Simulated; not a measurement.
How the band gap of antifluorite Na2S moves with the method

No measured gap is used here.

Question: Put these levels in order of the band gap that they give for antifluorite Na2S, smallest first: B3LYP (VWN-RPA form), G0W0@PBEsol, PBEsol, r²SCAN.

Answer: PBEsol (2.39 eV), r²SCAN (3.06 eV), B3LYP (VWN-RPA form) (3.92 eV), G0W0@PBEsol (4.19 eV)

Computed values are for a static lattice.  Values are at the measured cell. Cutoffs and k meshes differ between the levels. The program's density-functional and Hartree–Fock values are scalar-relativistic unless marked +SOC, with PAW data made under PBE.
